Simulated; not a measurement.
AlAs (F-43m) under hydrostatic pressure: band gap by r2SCAN with spin-orbit coupling, rigid bands (plane waves, PAW). The unloaded cell, whose axes the loads refer to:

```cif
data_AlAs
_chemical_formula_sum 'Al1 As1'
_space_group_name_H-M_alt 'P 1'
_space_group_IT_number 1
_cell_length_a 4.01479
_cell_length_b 4.01479
_cell_length_c 4.01479
_cell_angle_alpha 60.000
_cell_angle_beta 60.000
_cell_angle_gamma 60.000
loop_
_space_group_symop_operation_xyz
  'x, y, z'
loop_
_atom_site_label
_atom_site_type_symbol
_atom_site_fract_x
_atom_site_fract_y
_atom_site_fract_z
_atom_site_occupancy
Al1 Al 0.00000 0.00000 0.00000 1
As1 As 0.75000 0.75000 0.75000 1
```

| hydrostatic pressure (GPa) | volume per atom (Å³) | band gap (eV) |
|---|---|---|
| -2 | 23.53 | 1.76 |
| 0 | 22.88 | 1.72 |
| 2 | 22.32 | 1.68 |
| 5 | 21.59 | 1.62 |
| 10 | 20.59 | ? |

Fit a straight line to band gap against the load over the rows given, and predict the row at 10 GPa.

The means are x̄ = 1.250 GPa and ȳ = 1.6950; Σ(x − x̄)(y − ȳ) = -0.5350 and Σ(x − x̄)² = 26.75, so the slope is -20.0 meV per GPa, and the rows given lie on the line to within the rounding of the gaps (0.01 eV). At 10 GPa the line gives 1.52 eV; the calculation gives 1.54 eV, 1.3 % from it.

With all rows, what volume deformation potential dE_g/d ln V follows?

A line through E_g against ln V has the slope 1.7 eV, so the gap narrows under compression.

 Stresses and pressures are the targets of the relaxation. Gaps are resolved to about 0.01 eV. The structure type is held at every load. Geometry: cell and atoms relaxed with r2SCAN.
